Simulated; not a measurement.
Base system: InSb in the zinc blende structure (space group F-43m, No. 216; a = 6.635 Å).

(Cell as relaxed with PBE.)

Levels (PAW): PBE (420 eV, no SOC); r2SCAN (500 eV, no spin-orbit coupling).

Each level relaxes its own structure.

```csv
base,PBE,r2SCAN
volume per atom,36.51 Å³,35.22 Å³
lattice parameter a,12.538 bohr,12.389 bohr
band gap,zero,zero
```

One thing is altered: full substitution In → Al, then cell and atoms are relaxed.

| quantity | PBE | r2SCAN |
|---|---|---|
| lattice parameter a | 11.764 bohr | … |
| hole mass (degenerate bands, along [100]) | 0.078, 0.37, 0.37 mₑ (at Γ) | … |
| band gap | 1.24 eV | … |

What does r2SCAN give?


- lattice parameter a, r2SCAN: 11.674 bohr
- hole mass (degenerate bands, along [100]), r2SCAN: 0.11, 0.35, 0.35 mₑ (at Γ)
- band gap, r2SCAN: 1.51 eV

PBE's lattice parameter a lies 0.0906 bohr above r2SCAN's (0.8 %); PBE's band gap lies 0.27 eV below r2SCAN's. Neither level is exact; r2SCAN is the comparison here, not a measurement.

Spin-orbit coupling, missing from the scalar runs, can matter with Sb. Effective masses come from finite differences of ±0.01 Å⁻¹. Stability against distortions was not tested. The final runs are not spin-polarised. Gaps under 0.05 eV, about the width of the smearing, are given as zero. The zero or small gap of InSb can change with the level of theory.
